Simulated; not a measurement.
Start of a relaxation of zinc blende ZnS, (001) cell, strained to ZnSe -2.0% (held in plane at the lattice of ZnSe strained by -2 %):

```
CELL_PARAMETERS angstrom
      3.97289     0.00000     0.00000
      0.00000     3.97289     0.00000
      0.00000     0.00000     5.32009
ATOMIC_POSITIONS crystal
  Zn 0.00000 0.00000 0.00000
  S  0.50000 0.00000 0.25000
  Zn 0.50000 0.50000 0.50000
  S  0.00000 0.50000 0.75000
```

These are PBE (plane waves to 420 eV, PAW) values and carry that method's errors. No spin–orbit coupling. Its k-point mesh 8×8×6, Fermi–Dirac width 0.01 eV.

Held fixed: cell quantities a, b, angles; free forces relaxed under 0.01 eV/Å.

What does it relax into, and how much energy is released?

The energy falls by 0.005 eV, and the end has space group I-4m2, which the start had and the run cannot lower.

```
CELL_PARAMETERS angstrom
      3.97289     0.00000     0.00000
      0.00000     3.97289     0.00000
      0.00000     0.00000     5.23700
ATOMIC_POSITIONS crystal
  Zn 0.00000 0.00000 0.00000
  S  0.50000 0.00000 0.25000
  Zn 0.50000 0.50000 0.50000
  S  0.00000 0.50000 0.75000
```
